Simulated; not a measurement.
Functionals compared on CO on the 1x1 (111) surface of rock-salt TiN (cut with top plane N), one in a 2x2 cell, started at the site 'top Ti', in the program (plane waves, PAW). The structure was relaxed with PBE; the other rows are single points on it, each with its references at the same level. Cutoff 420 eV (500 eV for r2SCAN).

Host crystal: rock-salt TiN, a metal or without a clear band gap (PBE).

Set-up: 30 atoms (CO on a Ti12N16 slab with N planes on both faces, so richer in N than TiN and with Ti formally d0), 6.9 Å thick at the start under the adsorbate (thin: gaps and levels are the slab's own); mesh 5x5x1; 0.1 eV smearing; dipole correction on; 12 atoms held, the rest relaxed; start symmetry kept, larger cells not searched; no spin, no spin-orbit, no U, no dispersion correction. At the end no host atom lies within bonding distance. In PBE it is, or lies within 0.03 eV of, the lowest of the starts that converged. These notes are the PBE run's. Adsorption energies are against CO(g). A negative adsorption energy means that the adsorbate is more stable on the surface than in its reference.

| functional | adsorption energy (eV) | gap of the slab on its k-mesh (eV) | highest filled level below the top vacuum level (eV) | rough cost of the single point |
|---|---|---|---|---|
| PBE | -0.01 | 1.08 | 7.42 | – |
| RPBE | 0.00 | ? | ? | roughly 70 core-seconds |
| r2SCAN | -0.01 | 1.34 | 7.89 | roughly 2.6 core-minutes |

Task: What belongs in the gaps?

Result: 
- RPBE, gap of the slab on its k-mesh (eV): 1.11
- RPBE, highest filled level below the top vacuum level (eV): 7.30

The program is a first-principles code.
